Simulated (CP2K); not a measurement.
Worked example: self-consistent single point of Na3Ca (P1, 4 atoms in the cell) in CP2K.

Computed with LDA (Pade form), GPW, DZVP-MOLOPT-SR-GTH basis, GTH-PADE potentials (GTH_POTENTIALS) run with CP2K 2026.2.

The change in words: lattice scaled by 0.98. Reference geometry:
```yaml
crystal:
  lattice:
    - [5.35463, 0.00000, 0.00000]
    - [0.00000, 5.35463, 0.00000]
    - [0.00000, 0.00000, 5.35463]
  atoms:
    - { symbol: Na, position: [0.00451, 0.49751, 0.49936] }
    - { symbol: Na, position: [0.49938, 0.00421, 0.50437] }
    - { symbol: Na, position: [0.49663, 0.49667, 0.99444] }
    - { symbol: Ca, position: [0.99947, 0.00161, 0.00183] }
```

Reference input (self-consistent single point, DFT LDA (Pade form), GPW, DZVP-MOLOPT-SR-GTH basis, GTH-PADE potentials (GTH_POTENTIALS)): CUTOFF = 950 Ry; REL_CUTOFF = 40 Ry; SMEAR/METHOD = GAUSSIAN; SIGMA = 0.272 eV; KPOINTS/SCHEME = MONKHORST-PACK 4 4 4; GAMMA_CENTERED = T; XC_FUNCTIONAL = PADE; Na/BASIS_SET = DZVP-MOLOPT-SR-GTH-q9; Na/POTENTIAL = GTH-PADE-q9; Ca/BASIS_SET = DZVP-MOLOPT-SR-GTH-q10; Ca/POTENTIAL = GTH-PADE-q10; METHOD = GPW. This run's input differs from it in these lines:

```diff
@@ -64,5 +64,5 @@
     &CELL
-      A 5.35463000 0.00000000 0.00000000
-      B 0.00000000 5.35463000 0.00000000
-      C 0.00000000 0.00000000 5.35463000
+      A 5.24753700 0.00000000 0.00000000
+      B 0.00000000 5.24753700 0.00000000
+      C 0.00000000 0.00000000 5.24753700
       PERIODIC XYZ
```

Output, abridged:

```
 SCF WAVEFUNCTION OPTIMIZATION

  Step     Update method      Time    Convergence         Total energy    Change
     1 NoMix/Diag. 0.20E+00      -     1.48780988      -180.0885470467 -1.80E+02
     2 Broy./Diag. 0.20E+00      -     0.00341812      -179.3165989475  7.72E-01
     3 Broy./Diag. 0.20E+00      -     0.01249549      -179.7980689296 -4.81E-01
     4 Broy./Diag. 0.20E+00      -     0.00048059      -179.9380595800 -1.40E-01
     5 Broy./Diag. 0.20E+00      -     0.00142664      -179.8981630525  3.99E-02
     6 Broy./Diag. 0.20E+00      -     0.00039183      -179.8807590770  1.74E-02
   [... 4 lines left out ...]
    11 Broy./Diag. 0.20E+00      -     0.00001883      -179.8819156882  8.26E-05
    12 Broy./Diag. 0.20E+00      -     0.00000665      -179.8819154977  1.90E-07
    13 Broy./Diag. 0.20E+00      -     0.00000489      -179.8819183354 -2.84E-06
    14 Broy./Diag. 0.20E+00      -     0.00000024      -179.8819140377  4.30E-06
  *** SCF run converged in    14 steps ***

  Overlap energy of the core charge distribution:               0.00000000000000
  Self energy of the core charge distribution:               -453.15996678547350
  Core Hamiltonian energy:                                    118.98129760277062
  Hartree energy:                                             180.16194032387233
  Exchange-correlation energy:                                -25.86189904532367
  Smearing free energy correction:                             -0.00328613433543
  Fermi energy:                                                 0.08185102876754

  Total energy:                                              -179.88191403770657
  Total energy (extrapolated to sigma->0):                   -179.88027097053885

   [... lines left out ...]

 STRESS| Analytical stress tensor [bar]
 STRESS|                        x                   y                   z
 STRESS|      x        9.83649002425E+02  -2.22461483627E+00   2.19795935709E+01
 STRESS|      y       -2.22461483627E+00   9.76017576415E+02   3.31618771681E+01
 STRESS|      z        2.19795935709E+01   3.31618771681E+01   9.93401156850E+02
 STRESS| 1/3 Trace                                             9.84355911896E+02
```

The run converged in 14 iterations. Against the reference run the free energy falls by 3.4 meV/atom and the pressure goes from -0.55 to 0.10 GPa. The forces can't be compared: in both runs their sum over the atoms, which should vanish, is nearly as large as the largest force itself.

The starting cell comes from a database of computed structures (which also holds hypothetical and non-ambient phases and stackings), without a prior relaxation at this level. Its atoms were displaced at random from the sites of space group no. 221. For this run, on top of that: lattice scaled by 0.98. Values carry the incompleteness of an atom-centred basis.
